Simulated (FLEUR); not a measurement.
A self-consistent single point of ZnS (P6_3mc, 8 atoms in the cell) with FLEUR.

Method: PBE, all-electron FLAPW (FLEUR), scalar-relativistic valence run with FLEUR.

The change in words: lattice scaled by 0.98. Reference geometry:
```
ZnS
1.0
    3.72173     0.00000     0.00000
   -1.86086     3.22311     0.00000
    0.00000     0.00000    12.16743
Zn S
4 4
Direct
  0.66667   0.33333   0.74993
  0.33333   0.66667   0.24993
  0.00000   0.00000   0.50000
  0.00000   0.00000   0.00000
  0.66667   0.33333   0.93773
  0.33333   0.66667   0.43773
  0.00000   0.00000   0.68734
  0.00000   0.00000   0.18734
```

Reference input (self-consistent single point, DFT, PBE, all-electron FLAPW (FLEUR), scalar-relativistic valence): Kmax = 4.1 1/bohr; GmaxXC = 12.3 1/bohr; xcFunctional = pbe; jspins = 1; l_soc = F; mode = hist; fermiSmearingEnergy = 0.00073499 Htr; mesh (inpgen div1-3) = 8 8 3; inpgen gamma flag = true; Gmax = 12.3 1/bohr; numbands = 0; maxIterBroyd = 15. This run's input differs from it in these lines:

```diff
@@ -3,5 +3,5 @@
 &input film=f /
-7.0330405292 0.0000005727 0.0000000000
--3.5165207606 6.0907914778 0.0000000000
-0.0000000000 0.0000000000 22.9931197892
+6.8923794208 0.0000008930 0.0000000000
+-3.4461904837 5.9689752244 0.0000000000
+0.0000000000 0.0000000000 22.5332568265
 1.0
@@ -49,5 +49,5 @@
          <bravaisMatrix>
-            <row-1>    7.0330405292000000     0.0000005727000000     0.0000000000000000</row-1>
-            <row-2>   -3.5165207606000002     6.0907914777999999     0.0000000000000000</row-2>
-            <row-3>    0.0000000000000000     0.0000000000000000    22.9931197892000014</row-3>
+            <row-1>    6.8923794208000002     0.0000008930000000     0.0000000000000000</row-1>
+            <row-2>   -3.4461904837000001     5.9689752244000003     0.0000000000000000</row-2>
+            <row-3>    0.0000000000000000     0.0000000000000000    22.5332568265000006</row-3>
          </bravaisMatrix>
```

Output (repeated stretches shortened):

```
 Iteration:     1   Distance:      12.47640739 me/bohr^3
 Iteration:     2   Distance:      11.07838345 me/bohr^3
 Iteration:     3   Distance:       6.98404801 me/bohr^3
 Iteration:     4   Distance:       3.54513712 me/bohr^3
 Iteration:     5   Distance:       3.05466182 me/bohr^3
   [... 11 lines left out ...]
 Iteration:    17   Distance:       0.00012944 me/bohr^3
 Iteration:    18   Distance:       0.00004399 me/bohr^3
 Iteration:    19   Distance:       0.00001256 me/bohr^3
 Iteration:    20   Distance:       0.00000452 me/bohr^3
 Reset of history
 Run finished successfully
 Stop message:
   Structural relaxation: new displacements generated

[file out, last iteration]
             iter=     21
[...]
          total density-effective poten   -1.3924043876E+04
          total charge density-energy d   -3.8967648544E+02
 Updated energy parameters for spin:           1
[...]
 fermi energy and band-weighting factors:

[...]
FERMIE:
          first approx. to ef    (T=0)  :   0.212392 htr   (energy of the highest occ. eigenvalue)
          number of occ. states  (T=0)  :        720
          first approx. to seigv (T=0)  :  -0.743719 htr
          sum of weights of occ. states :  36.000000
          sum of semicore charge        :   0.000000 e
FERHIS:  Fermi-Energy by histogram:
          bandgap                     :   0.102266 htr
   [... lines left out ...]
          charge neutrality (T=0)     :   0.000000    (zero if the highest occ. eigenvalue is "entirely" occupied)
 Direct bandgap for spin            1 :   0.10226550921704011       Htr
 ---->    free energy=                     -8781.4828623046 htr
   [... lines left out ...]
 TOTAL FORCE FOR ATOM TYPE=  2  X=  0.000   Y=  0.000   Z= 11.267
                       FX_TOT= 0.000000 FY_TOT= 0.000000 FZ_TOT= 0.000626
 TOTAL FORCE FOR ATOM TYPE=  3  X= -3.446   Y=  1.990   Z= -1.403
                       FX_TOT= 0.000000 FY_TOT= 0.000000 FZ_TOT=-0.000653
 TOTAL FORCE FOR ATOM TYPE=  4  X=  0.000   Y=  0.000   Z= -7.045
                       FX_TOT= 0.000000 FY_TOT= 0.000000 FZ_TOT=-0.000496
```

The run converged in 20 iterations. FLEUR gives forces in its relaxation mode, with a further iteration, so its stop message speaks of a relaxation. Against the reference run the free energy rises by 83.8 meV/atom and the gap on the mesh goes from 2.502 to 2.783 eV.

The starting cell comes from a database of computed structures (which also holds hypothetical and non-ambient phases and stackings), without a prior relaxation at this level. Its lattice was rescaled by a random factor within 2.5 % of one. For this run, on top of that: lattice scaled by 0.98. Values depend on the basis (sphere radii, cutoffs, local orbitals), which need not be converged.

Cost on one core of a shared machine: roughly 10 min.
